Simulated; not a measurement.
**LiBr in the rock salt structure (space group Fm-3m, No. 225)**

```cif
data_BrLi
_chemical_formula_sum 'Br1 Li1'
_space_group_name_H-M_alt 'P 1'
_space_group_IT_number 1
_cell_length_a 3.87495
_cell_length_b 3.87495
_cell_length_c 3.87495
_cell_angle_alpha 60.000
_cell_angle_beta 60.000
_cell_angle_gamma 60.000
loop_
_space_group_symop_operation_xyz
  'x, y, z'
loop_
_atom_site_label
_atom_site_type_symbol
_atom_site_fract_x
_atom_site_fract_y
_atom_site_fract_z
_atom_site_occupancy
Br1 Br 0.00000 0.00000 0.00000 1
Li1 Li 0.50000 0.50000 0.50000 1
```

All numbers come from r2SCAN (PAW, scalar-relativistic without spin-orbit coupling). Settings: 10×10×10 k-points, 0.05 eV Fermi–Dirac smearing.

| Property | Value |
|---|---|
| Volume per atom | 20.57 Å³ |
| Density | 3.51 g/cm³ |
| Band gap | 5.87 eV, direct at Γ |
| Electron mass | 0.36 mₑ |
| Lowest conduction-band minima above the VBM | Γ 5.87 eV; L along ⟨111⟩ 6.41 eV; X along ⟨100⟩ 7.01 eV |
| Total energy | -1500.732 eV/atom (σ→0; compares only within this code and set-up) |

Masses are band curvatures over ±0.01 Å⁻¹ around the edge. Stability against distortions was not tested.
